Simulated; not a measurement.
Base system: PbSe in the rock salt structure (space group Fm-3m, No. 225; a = 6.1016 Å). Axes: x, y, z lie along the cube axes.

All numbers come from PBEsol, PAW, 420 eV (scalar-relativistic without spin-orbit coupling).

Base values:

Valley order: L along ⟨111⟩ 0.17 eV; a point along ⟨110⟩, about 0.6 Å⁻¹ from Γ 1.03 eV
Pressure: 0.0 GPa

It is then changed as follows: compressive biaxial strain of 2.50 % in the plane normal to [001], as in epitaxy on a mismatched substrate; the out-of-plane cell vector and the atoms relax.

### Question
Estimate the effect on the valley order.

### Answer
The valley order (the lowest conduction-band minima on the path, energy above the VBM, named in the base's zone) changes from L along ⟨111⟩ 0.17 eV; a point along ⟨110⟩, about 0.6 Å⁻¹ from Γ 1.03 eV to L along [1-1-1] 0.03 eV; a point along [1-10], about 0.6 Å⁻¹ from Γ 0.93 eV.

### Question
What happens to the energy relative to the base?

### Answer
The energy goes up by 18 meV/atom.

### Question
What happens to the pressure?

### Answer
The pressure (mean of the normal stresses, compression positive) goes from zero to 2.9 GPa.

With Pb present, leaving out spin-orbit coupling can change the band edges. The levels and masses belong to the bands next to the band gap. No phonon test of stability was made. The final runs are not spin-polarised. Gaps under 0.05 eV, about the width of the smearing, are given as zero.
